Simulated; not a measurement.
What tensor shear ε_xy = −0.32 % does to Rb

Take Rb in the bcc (W type) structure (space group Im-3m, No. 229; a = 5.671 Å; relaxed with 0.1 eV smearing) as the base. Axes: x, y, z lie along the cube axes.

Modification: tensor shear ε_xy = −0.32 % (engineering shear γ = -0.0064); the atoms relax in the strained cell.

Calculations: PBE (PAW; 420 eV plane waves; no spin-orbit coupling). k-mesh 16×16×16 (Γ-centred); smearing 0.1 eV (Fermi–Dirac).

```tsv
quantity	base	changed	shift
volume per atom	91.19 Å³	91.19 Å³	0.00 Å³
space group	Im-3m (No. 229)	Fmmm (No. 69)	–
energy relative to the base (free energy F)	0 meV/atom	0.0 meV/atom	0.0 meV/atom
band gap	zero	zero	–
stress (xx, yy, zz, yz, xz, xy; compression positive)	–	(0.0, 0.0, 0.0, 0.0, 0.0, 0.0) GPa	–
```

Final structure:

```xyz
1
Lattice="-2.8446 2.8446 2.8355 2.8446 -2.8446 2.8355 2.8264 2.8264 -2.8355" Properties=species:S:1:pos:R:3 pbc="T T T"
Rb     0.0000     0.0000     0.0000
```

Whether these cells are dynamically stable was not tested. All final runs are without spin polarisation.
